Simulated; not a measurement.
# A short convergence ladder for GaAs (R3m, 2 atoms in the cell)

```xyz
2
Lattice="0.0000 2.8391 2.8391 2.8391 0.0000 2.8391 2.8391 2.8391 0.0000" Properties=species:S:1:pos:R:3 pbc="T T T"
Ga     0.0289     0.0289     0.0289
As     1.4196     1.4196     1.4196
```

Base method: PBEsol, default PAW files made with PBE (plane waves).

Base settings: basis.ecutwfc = 30.9 Ry; kpoints.mp_grid.grid = 8 8 8; hamiltonian.xc = pbesol; hamiltonian.pseudopotentials = {kind: paw} (the program's default PAW files); scf.occupations.method = fermi_dirac; scf.occupations.width = 0.0015 Ry.

**The width of Fermi-Dirac smearing**

The mesh stays at the base's, so the ladder's end is converged at best in this setting alone.

GaAs has a gap in these runs (about 0.26 eV on the mesh at the base width), so narrow widths leave its bands filled or empty and don't call for a finer mesh, as they would in a metal.

Only energies are tabulated.

```tsv
scf.occupations.width	free energy less the last step's (meV/atom)	energy extrapolated to zero width less the last step's (meV/atom)
0.0735 Ry	-398.09	173.05
0.0367 Ry	-42.39	33.06
0.0147 Ry	-1.30	1.01
0.0073 Ry	0.00	0.00
```

Widest scf.occupations.width that holds the free energy within 5 meV/atom of the last step, with all finer ones: 0.0147 Ry; the step before is off by 42 meV/atom.

Widest scf.occupations.width that holds the energy extrapolated to zero width within 2 meV/atom: not settled: the last two steps still differ by 1.0 meV/atom, over half the tolerance, so the ladder does not show it.

On the base run: the starting cell has typed, rounded lattice constants, without a prior relaxation at this level. Its lattice was rescaled by up to half a per cent. One atom was moved a little off its site on purpose. The program's pressure includes its estimate of the finite-basis (Pulay) stress.

Keys are those of the program.
